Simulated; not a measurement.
**A short convergence ladder for CeO2 (Fm-3m, 3 atoms in the cell)**

```yaml
crystal:
  lattice:
    - [0.00000, 2.69148, 2.69148]
    - [2.69148, 0.00000, 2.69148]
    - [2.69148, 2.69148, 0.00000]
  atoms:
    - { symbol: Ce, position: [0.00000, 0.00000, 0.00000] }
    - { symbol: O, position: [0.25000, 0.25000, 0.25000] }
    - { symbol: O, position: [0.75000, 0.75000, 0.75000] }
```

Base method: PBE (plane waves, PAW).

Base settings: basis.ecutwfc = 420 eV; kpoints.mp_grid.grid = 8 8 8; hamiltonian.xc = pbe; hamiltonian.pseudopotentials = {kind: paw} (the program's default PAW files); scf.occupations.method = fermi_dirac; scf.occupations.width = 0.01 eV.

**Zone-centre phonons against the cutoff**

In this ladder: scf.occupations.method = fixed; scf.occupations.width = default; phonons.method = dfpt; phonons.dielectric = true; phonons.rigid_motions = translations.

The mesh stays at the base's, so the ladder's end is converged at best in this setting alone.

Frequencies are those of the unrelaxed cell, without the LO-TO term of polar crystals.

Only quantities that move along the ladder and can be compared are tabulated.

ε∞ and Born charges come from denser meshes that the program picks itself.

These are the values that this program gave, and no reference.

| basis.ecutwfc | highest zone-centre frequency (cm⁻¹) | lowest optical frequency (cm⁻¹) | largest Born charge (mean of the diagonal) (e) | mean ε∞ |
|---|---|---|---|---|
| 210 eV | 372.1 | 156.6 | 6.866 | 7.870 |
| 295 eV | 454.8 | 302.2 | 5.760 | 7.649 |
| 420 eV | 446.9 | 289.5 | 5.782 | 7.662 |
| 630 eV | 446.6 | 289.1 | 5.782 | 7.663 |

Coarsest basis.ecutwfc that holds the mean ε∞ within 0.02 of the last step, with all finer ones: 295 eV; the step before is off by 0.21.

Coarsest basis.ecutwfc that holds the largest Born charge (mean of the diagonal) within 0.02 e of the last step, with all finer ones: 420 eV; the step before is off by 0.022 e.

Coarsest basis.ecutwfc that holds the lowest optical frequency within 10 cm⁻¹ of the last step, with all finer ones: 420 eV; the step before is off by 13 cm⁻¹.

On the base run: the starting cell has typed, rounded lattice constants, without a prior relaxation at this level. Its lattice was rescaled by up to half a per cent. The 4f states of Ce, formally empty in this insulator, are treated without U or exact exchange, which can misplace them relative to the oxygen 2p bands. Spin-orbit terms, which matter for f shells, are left out. In the base run, with a pressure of about 9 GPa the cell is away from its equilibrium volume at this level.

Keys are those of the program.
